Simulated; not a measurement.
**ZnCu2SnS4, response to strain**

Base system: ZnCu₂SnS₄ (space group I-4, No. 82; a = 5.414 Å, c = 10.822 Å). Axes: x, y, z lie along a, b, c of the conventional cell.

Strains are applied to the cell and any free atomic positions relax; under biaxial strain the out-of-plane vector relaxes too.

Method: r2SCAN (PAW, without spin-orbit coupling).

| biaxial strain, plane normal [001], relaxed out of plane (%) | band gap (eV) |
|---|---|
| 0 | 0.47 |
| 0.88 | 0.43 |
| 1.23 | ? |
| 4.26 | 0.30 |

Question: Fit E_g = E₀ + Dε (ε in %) to the rows shown and predict the withheld row.

Answer: Least squares on the printed values gives E₀ = 0.47 eV, D = -39.5 meV per % of strain (largest residual 0.00 eV); this predicts 0.42 eV, and the run gives 0.42 eV, in agreement.

No phonon test of stability was made. All final runs are without spin polarisation.
